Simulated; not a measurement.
# AlB2-type AlB₂

The numbers are results of PBEsol (PAW), not measurements.

Run with plane-wave cutoff 520 eV, 18×18×12 k mesh (along the axes of the cell as run), Fermi–Dirac smearing 0.1 eV, perturbation theory, force constants from a 6×6×4 q mesh, scalar-relativistic PAW data made under PBE.

Cell: relaxed at this level.

```json
{
 "zero_point_energy": "0.094 eV/atom"
}
```

The result took around 29 core-minutes (rough).

The program is a first-principles code.
